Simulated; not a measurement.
## CsBr: response to strain

The reference is CsBr in the CsCl type structure (space group Pm-3m, No. 221; a = 4.389 Å). Axes: x, y, z lie along the cube axes.

Strains are applied to the cell and any free atomic positions relax; under biaxial strain the out-of-plane vector relaxes too.

Calculations: PBE, PAW, 420 eV (spin-orbit coupling left out).

Candidates:
(a) biaxial strain +1.34 %, plane normal [110], relaxed out of plane
(b) tensor shear ε_xz = −0.79 %
(c) biaxial strain +2.95 %, plane normal [110], relaxed out of plane
(d) biaxial strain −1.75 %, plane normal [110], relaxed out of plane

Before the change:

- Smallest direct gap: 4.28 eV

Order them by smallest direct gap, lowest first.

(c) biaxial strain +2.95 %, plane normal [110], relaxed out of plane (4.12 eV), (a) biaxial strain +1.34 %, plane normal [110], relaxed out of plane (4.21 eV), (b) tensor shear ε_xz = −0.79 % (4.28 eV), (d) biaxial strain −1.75 %, plane normal [110], relaxed out of plane (4.31 eV)

Stability against distortions was not tested.
